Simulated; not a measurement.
Take As in the A7 type structure (space group R-3m, No. 166; a = 3.7840 Å, c = 10.1065 Å (hexagonal axes); layered) as the base.

Calculations: PBE-D3(BJ) (plane waves to 420 eV, PAW, no spin-orbit coupling), earlier PAW set.

Free-standing slabs (2 atom(s) a layer) normal to the stacking axis with 15 Å of vacuum; in-plane cell relaxed.

One change was made to it. Results:

```json
[
 {"quantity": "in-plane lattice parameter a", "base": "3.784 Å", "after": "3.570 Å"},
 {"quantity": "shortest interatomic distance", "base": "2.535 Å", "after": "2.491 Å"},
 {"quantity": "excess energy per area of both faces (slab less bulk energy over the cell's area: twice a surface energy)", "base": "–", "after": "0.61 J/m²"}
]
```

### Question
Which change produced these results?
A) 3 layers
B) 4 layers
C) 1 layer
D) 2 layers

### Answer
C, 1 layer. For comparison, the excess energy per area of both faces in the other runs: 4 layers gives 0.8 J/m²; 2 layers gives 0.78 J/m²; 3 layers gives 0.8 J/m².

Slab and bulk use different k-meshes, which limits the precision of the excess energy. Whether these cells are dynamically stable was not tested.

The program is a first-principles code.
